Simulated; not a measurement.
# Point defects in Sb2Te3

Start from a 15-atom supercell of Sb$_{2}$Te$_{3}$ in the Bi2Te3 type structure (space group R-3m, No. 166; a = 4.276 Å, c = 29.825 Å (hexagonal axes)) at its relaxed geometry.

One neutral defect a cell, atoms relaxed at fixed cell.

Method: PBE-D3(BJ) (plane waves to 420 eV, PAW, no spin-orbit coupling).

| change | largest displacement of a host atom from its site in the perfect cell | pressure |
|---|---|---|
| perfect supercell | – | 0.0 GPa |
| Bi on a Sb site | 0.07 Å | 0.5 GPa |
| As on a Sb site, symmetric start | 0.17 Å | -0.81 GPa |
| Li interstitial (started 2.79 Å from the nearest host atom), symmetric start | 0.09 Å | 1.2 GPa |
| H interstitial (started 2.79 Å from the nearest host atom) | 0.17 Å | 0.8 GPa |

The cell is small, so the values are those of an ordered compound at a high defect concentration; dilute-limit values will differ. A case with no gap was solved on a k-mesh chosen for an insulator, which is coarse for it. Defects with a symmetric start kept the site's symmetry and may sit on a saddle; the others started slightly shaken. All final runs are without spin polarisation.

The program is an electronic-structure code.
